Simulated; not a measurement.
```yaml
crystal:
  lattice:
    - [0.00416, 4.94581, 5.04248]
    - [-0.00974, -4.94514, 5.04176]
    - [5.18537, -4.93819, -0.00328]
  atoms:
    - { symbol: Ta, position: [0.27790, 0.96328, 0.02793] }
    - { symbol: Ta, position: [0.77802, 0.47809, 0.01820] }
    - { symbol: Ta, position: [0.21802, 0.54372, 0.96796] }
    - { symbol: Ta, position: [0.72044, 0.03810, 0.96222] }
    - { symbol: Hf, position: [0.74046, 0.00197, 0.47018] }
    - { symbol: Hf, position: [0.24068, 0.50399, 0.46935] }
    - { symbol: Hf, position: [0.75005, 0.48686, 0.53661] }
    - { symbol: Hf, position: [0.25439, 0.98379, 0.53406] }
    - { symbol: O, position: [0.41008, 0.95085, 0.37023] }
    - { symbol: O, position: [0.90733, 0.45815, 0.36258] }
    - { symbol: O, position: [0.21157, 0.65843, 0.63681] }
    - { symbol: O, position: [0.70226, 0.15096, 0.63640] }
    - { symbol: O, position: [0.52775, 0.34659, 0.12541] }
    - { symbol: O, position: [0.03018, 0.85648, 0.12866] }
    - { symbol: O, position: [0.09882, 0.27048, 0.87336] }
    - { symbol: O, position: [0.59700, 0.78245, 0.87600] }
    - { symbol: N, position: [0.85529, 0.64073, 0.75121] }
    - { symbol: O, position: [0.35420, 0.14253, 0.73985] }
    - { symbol: O, position: [0.89585, 0.09998, 0.25735] }
    - { symbol: N, position: [0.38933, 0.60242, 0.25544] }
    - { symbol: N, position: [0.10907, 0.89326, 0.76751] }
    - { symbol: N, position: [0.61397, 0.37558, 0.78342] }
    - { symbol: O, position: [0.63305, 0.87081, 0.21747] }
    - { symbol: O, position: [0.13629, 0.35253, 0.23182] }
```

The numbers are results of r2SCAN (plane waves to 500 eV, PAW), not measurements. Spin–orbit coupling is left out; the runs are not spin-polarised. Its k-point mesh 4×4×4, Fermi–Dirac width 0.01 eV.

Problem. Give the composition and order of this alloy cell, and its volume, bond lengths and gap.

Solution. A 24-atom cell of (Hf,Ta)O(O,N) started in the polar orthorhombic (Pca2_1) structure, site fractions Hf 0.500, Ta 0.500, O 0.500, N 0.500, short-range order 0.00 among the nearest mixed sites of the first mixed sublattice (a negative value favours unlike neighbours; the 0 here doesn't mean a random cell, since Ta and Hf fill alternate layers, and the next two shells have -1.00 and 1.00), space group P1 at the end.
The volume per atom is 10.79 Å³ and the O–Ta bonds (within 1.22 times the sum of covalent radii) is 2.111 Å on average, from 1.937 to 2.380 (20). The Hf–O bonds (within 1.22 times the sum of covalent radii) is 2.161 Å on average, from 2.025 to 2.319 (20). The N–Ta bonds (within 1.22 times the sum of covalent radii) is 2.047 Å on average, from 1.977 to 2.124 (8) and the Hf–N bonds (within 1.22 times the sum of covalent radii) is 2.184 Å on average, from 2.118 to 2.247 (8). The r2SCAN gap over the mesh and listed points off it is 3.01 eV.
